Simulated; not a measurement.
A periodic model of amorphous Si23O52 on polar orthorhombic HfO2 (001): the first 112 atoms (Hf40O72) started as the crystal, and the film has two interfaces. The film was packed at random, melted and quenched on the CHGNet potential while the crystal's atoms were held, annealed with the faces free, and all was then relaxed with DFT. O atoms were pushed apart under 1.9 Å during the dynamics, to hinder bonds among them. The hot cell started wider than the set density and was brought back towards it in steps. It is the lowest in DFT energy of 8 quenches. It is a model cell: composition and starting density were chosen by hand. No dispersion term was used. The lateral cell is the crystal's; c was relaxed. The relaxation (PBE, scalar-relativistic without spin-orbit coupling (plane waves to 420 eV, PAW)) ran on the zone centre alone; on a 2×2×1 Γ-centred mesh force components of up to 0.09 eV/Å and stress components of up to 0.7 GPa stay. A PBE run seeded with moments lost them. It is one small, fast-quenched sample.

```
CELL_PARAMETERS angstrom
     10.58774     0.00000     0.00000
      0.00000    10.13816     0.00000
      0.00000     0.00000    23.97861
ATOMIC_POSITIONS crystal
  Hf 0.27305 0.38726 0.04621
  Hf 0.02979 0.21948 0.02052
  Hf 0.26150 0.87323 0.04513
  Hf 0.01447 0.62067 0.04235
  Hf 0.76160 0.34938 0.04613
  Hf 0.50824 0.12023 0.04515
  Hf 0.76289 0.86811 0.05193
  Hf 0.52318 0.62305 0.03474
  Hf 0.48215 0.36178 0.14754
  Hf 0.22625 0.13284 0.14966
  Hf 0.47924 0.85156 0.14676
  Hf 0.21952 0.62444 0.14397
  Hf 0.97601 0.35748 0.14473
  Hf 0.73329 0.12851 0.14932
  Hf 0.98316 0.86121 0.15312
  Hf 0.72944 0.62390 0.14918
  Hf 0.26637 0.36185 0.25177
  Hf 0.01852 0.12113 0.24975
  Hf 0.26782 0.85605 0.25300
  Hf 0.01599 0.62109 0.25243
  Hf 0.76514 0.35627 0.25431
  Hf 0.51396 0.12269 0.25386
  Hf 0.76256 0.85719 0.25626
  Hf 0.51437 0.62293 0.25354
  Hf 0.48368 0.35704 0.36016
  Hf 0.22918 0.11998 0.35367
  Hf 0.47776 0.85754 0.36044
  Hf 0.23111 0.62218 0.36103
  Hf 0.98503 0.35620 0.35562
  Hf 0.72848 0.12455 0.36188
  Hf 0.98524 0.85159 0.35872
  Hf 0.73099 0.62070 0.35891
  Hf 0.26129 0.34488 0.45949
  Hf 0.01716 0.11721 0.45817
  Hf 0.25871 0.86816 0.47332
  Hf 0.02395 0.60684 0.47162
  Hf 0.77251 0.37998 0.46378
  Hf 0.50329 0.11718 0.46853
  Hf 0.76628 0.86401 0.45438
  Hf 0.50030 0.62332 0.46432
  O  0.44250 0.44839 0.02741
  O  0.11491 0.02993 0.01839
  O  0.39654 0.98629 0.01267
  O  0.19500 0.56474 0.04766
  O  0.95368 0.41723 0.04039
  O  0.68128 0.02644 0.01406
  O  0.90700 0.90228 0.00110
  O  0.69647 0.50918 0.00418
  O  0.12647 0.26529 0.09298
  O  0.37421 0.22457 0.08855
  O  0.11559 0.77942 0.09628
  O  0.38193 0.73380 0.07944
  O  0.62659 0.25968 0.09563
  O  0.87398 0.21030 0.09146
  O  0.62342 0.75994 0.09607
  O  0.87085 0.71259 0.08946
  O  0.30885 0.44946 0.13171
  O  0.05699 0.04022 0.14923
  O  0.30658 0.95962 0.12180
  O  0.04478 0.54254 0.13254
  O  0.79984 0.44625 0.12393
  O  0.56657 0.02064 0.11601
  O  0.81542 0.95336 0.12653
  O  0.56436 0.52985 0.12022
  O  0.11840 0.27275 0.19934
  O  0.36886 0.21943 0.19896
  O  0.11881 0.76625 0.20328
  O  0.36413 0.71928 0.19412
  O  0.61583 0.26061 0.20152
  O  0.86643 0.22152 0.19985
  O  0.61368 0.76129 0.20163
  O  0.86447 0.72210 0.20052
  O  0.43840 0.45221 0.22650
  O  0.19713 0.03842 0.23519
  O  0.43604 0.95197 0.22356
  O  0.18654 0.53453 0.22710
  O  0.93088 0.45122 0.22772
  O  0.68368 0.02766 0.22583
  O  0.93192 0.94604 0.23494
  O  0.68454 0.52881 0.22730
  O  0.13066 0.26136 0.30405
  O  0.38297 0.22260 0.30621
  O  0.13455 0.76130 0.30982
  O  0.38176 0.72031 0.30518
  O  0.63187 0.26050 0.30938
  O  0.88118 0.21602 0.30718
  O  0.62994 0.75934 0.30973
  O  0.88191 0.71689 0.30738
  O  0.31405 0.45436 0.33047
  O  0.06048 0.02615 0.33010
  O  0.31834 0.95293 0.32980
  O  0.06412 0.52560 0.32877
  O  0.81324 0.45159 0.33211
  O  0.56314 0.02632 0.33084
  O  0.80708 0.94849 0.33582
  O  0.56259 0.52480 0.32923
  O  0.11697 0.26057 0.40935
  O  0.35936 0.21379 0.41197
  O  0.10865 0.75100 0.42043
  O  0.35857 0.72663 0.41349
  O  0.60963 0.26227 0.41985
  O  0.86420 0.22089 0.41884
  O  0.60945 0.76146 0.41925
  O  0.86194 0.71332 0.41506
  O  0.42001 0.46185 0.43349
  O  0.17254 0.01532 0.42895
  O  0.42674 0.95065 0.43667
  O  0.17716 0.51349 0.43283
  O  0.94198 0.45044 0.43289
  O  0.66953 0.02740 0.43569
  O  0.92724 0.95529 0.43001
  O  0.66636 0.52040 0.43004
  Si 0.61576 0.98470 0.85847
  Si 0.63553 0.36331 0.72019
  Si 0.17612 0.16678 0.76291
  Si 0.06777 0.98731 0.84533
  Si 0.66200 0.20077 0.57798
  Si 0.42940 0.49165 0.81566
  Si 0.46663 0.21361 0.80175
  Si 0.23645 0.12386 0.56387
  Si 0.26779 0.60622 0.56772
  Si 0.71520 0.13489 0.96404
  Si 0.75138 0.64293 0.55102
  Si 0.54840 0.69521 0.89930
  Si 0.15454 0.47387 0.77309
  Si 0.02027 0.96286 0.57018
  Si 0.79543 0.98593 0.64947
  Si 0.04174 0.74299 0.77702
  Si 0.66246 0.72406 0.65616
  Si 0.41435 0.32486 0.57963
  Si 0.04613 0.91981 0.97503
  Si 0.49855 0.64512 0.71423
  Si 0.76024 0.62617 0.96318
  Si 0.22921 0.67199 0.69294
  Si 0.83793 0.94016 0.77612
  O  0.11026 0.32432 0.77708
  O  0.85371 0.54796 0.51900
  O  0.48524 0.62177 0.84516
  O  0.36347 0.71441 0.72529
  O  0.60700 0.24051 0.98522
  O  0.13427 0.56290 0.53856
  O  0.82430 0.00915 0.71515
  O  0.11868 0.76587 0.71778
  O  0.91923 0.92082 0.61876
  O  0.89486 0.79028 0.76841
  O  0.76569 0.64035 0.61981
  O  0.58374 0.23854 0.75431
  O  0.70443 0.06742 0.90353
  O  0.74339 0.29444 0.53612
  O  0.17052 0.30396 0.98501
  O  0.09231 0.85526 0.52808
  O  0.33776 0.20955 0.76819
  O  0.13374 0.78949 0.98692
  O  0.68428 0.74641 0.99498
  O  0.32181 0.02034 0.52651
  O  0.55451 0.30260 0.60810
  O  0.19973 0.51810 0.70907
  O  0.49648 0.49829 0.74839
  O  0.60726 0.60532 0.53266
  O  0.58660 0.09069 0.54203
  O  0.46835 0.66709 0.95601
  O  0.91052 0.62688 0.96960
  O  0.04869 0.58555 0.79227
  O  0.69925 0.93940 0.80543
  O  0.64151 0.70800 0.72571
  O  0.13378 0.04542 0.60122
  O  0.47931 0.35105 0.83970
  O  0.84730 0.21401 0.97925
  O  0.34641 0.69636 0.52074
  O  0.04428 0.98091 0.91332
  O  0.52296 0.64837 0.64587
  O  0.74838 0.12978 0.62575
  O  0.16387 0.21936 0.51523
  O  0.94359 0.06878 0.53074
  O  0.24430 0.68677 0.62569
  O  0.50447 0.08557 0.83872
  O  0.77814 0.79520 0.52976
  O  0.27930 0.50324 0.81281
  O  0.93046 0.02370 0.81689
  O  0.41896 0.28686 0.51273
  O  0.55513 0.85395 0.88693
  O  0.31611 0.21839 0.60650
  O  0.10421 0.83570 0.82560
  O  0.67783 0.88002 0.64284
  O  0.16885 0.09997 0.83121
  O  0.35438 0.47323 0.58071
  O  0.69330 0.62822 0.90182
```

Neighbours within Hf-Hf 3.34 Å, Hf-O 2.70 Å, Hf-Si 2.89 Å, O-O 1.58 Å, O-Si 1.94 Å, Si-Si 2.60 Å count as bonded. Two cations that share two anions don't count as bonded, nor two that share one unless they lie closer than Hf-Hf 3.25 Å, Hf-Si 2.81 Å, Si-Si 2.38 Å. Bonds from atoms of the crystal to atoms of the film: 29 Hf-O, 4 O-Si.

At PBE the highest filled and lowest empty level of the cell lie 0.54 eV apart on a 2×2×1 Γ-centred mesh and 0.60 eV at the zone centre alone. Single points at the zone centre follow on the same geometry (r2SCAN at 500 eV). Shares are charges in the atoms' smoothed Voronoi cells, summed over 1 Å slices within the crystal's planes.

Problem. What gap do r2SCAN give at the zone centre, and where do the two edge levels lie?

Solution. 
```json
[
 {"functional": "PBE", "gap at the zone centre (eV)": "0.60", "share of the highest filled level in the crystal's slices": "0.00", "share of the lowest empty level there": "0.01"},
 {"functional": "r2SCAN", "gap at the zone centre (eV)": "0.70", "share of the highest filled level in the crystal's slices": "0.00", "share of the lowest empty level there": "0.00"}
]
```
At r2SCAN the highest filled level lies in the film or at its faces and the lowest empty one in the film or at its faces. The film holds Si atoms with fewer than four O neighbours, and so small a gap is one between defect levels, not the band gap of silica or HfO2, which are both wide-gap insulators.
